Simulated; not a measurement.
The parent structure is Sb in the fcc (Cu type) structure (space group Fm-3m, No. 225; a = 4.714 Å; relaxed with 0.1 eV smearing). Axes: x, y, z lie along the cube axes.

Calculations: Kohn–Sham DFT with the PBEsol functional, run with PAW and 420 eV plane waves, no spin-orbit coupling.

A first run, uniaxial strain ε_yy = +2.17 %, gives secant values C11 ≈ 53 GPa and C12 ≈ 68 GPa from its stress. A second run applies isotropic strain +2.84 %.

### Question
What does linear elasticity predict for the bulk modulus −ΔP/(ΔV/V₀) in the second run, and what does the run give?

### Answer
Linear elasticity: (C11 + 2 C12)/3 = 63 GPa. The run gives 53 GPa; any difference comes from nonlinear terms at these strains and numerical noise.

C11 comes out below C12, against the Born condition C11 > C12 for a stable cubic crystal, so these secant values point to an instability against tetragonal shear. Other distortions were not tested. This is not the structure that Sb has at room temperature and ambient pressure.
